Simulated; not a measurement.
(SrO)7/(BaO)7 rock salt (110) superlattice on SrO, space group Pmmm.

The geometry comes from a PBE relaxation.

```xyz
28
Lattice="3.6736 0.0000 0.0000 0.0000 5.1953 0.0000 0.0000 0.0000 27.5282" Properties=species:S:1:pos:R:3 pbc="T T T"
Sr     0.0000     0.0000     0.0149
O      0.0000     2.5976     0.0509
Sr     1.8368     2.5976     1.8571
O      1.8368     0.0000     1.8421
Sr     0.0000     0.0000     3.6917
O      0.0000     2.5976     3.6981
Sr     1.8368     2.5976     5.5284
O      1.8368     0.0000     5.5284
Sr     0.0000     0.0000     7.3651
O      0.0000     2.5976     7.3587
Sr     1.8368     2.5976     9.1997
O      1.8368     0.0000     9.2147
Sr     0.0000     0.0000    11.0418
O      0.0000     2.5976    11.0059
Ba     1.8368     2.5976    13.0103
O      1.8368     0.0000    12.9160
Ba     0.0000     0.0000    15.0901
O      0.0000     2.5976    15.1498
Ba     1.8368     2.5976    17.1991
O      1.8368     0.0000    17.1679
Ba     0.0000     0.0000    19.2925
O      0.0000     2.5976    19.2925
Ba     1.8368     2.5976    21.3859
O      1.8368     0.0000    21.4171
Ba     0.0000     0.0000    23.4949
O      0.0000     2.5976    23.4353
Ba     1.8368     2.5976    25.5747
O      1.8368     0.0000    25.6690
```

These are HSE06 (plane waves to 420 eV, PAW) values and carry that method's errors. Scalar-relativistic, without spin–orbit coupling. Its k-point mesh 5×3×1, Fermi–Dirac width 0.01 eV. HSE06 ran on meshes of its own (5×3×1); its edges and gaps are taken over the mesh and over extra points off it, mostly where PBE has its edges.

Q: List the levels next to the gap at (0.000, 0.000, 0.500) of this cell's own (folded) zone, from the top of the valence band (the table ends after a fixed count of bands, which can cut a degenerate set).

A: 
| band | E − E_v (eV) |
|---|---|
| v4 | -0.415 |
| v3 | -0.243 |
| v2 | -0.105 |
| v1 | 0.000 |
| c1 | 2.883 |
| c2 | 3.389 |
| c3 | 4.178 |
| c4 | 4.445 |
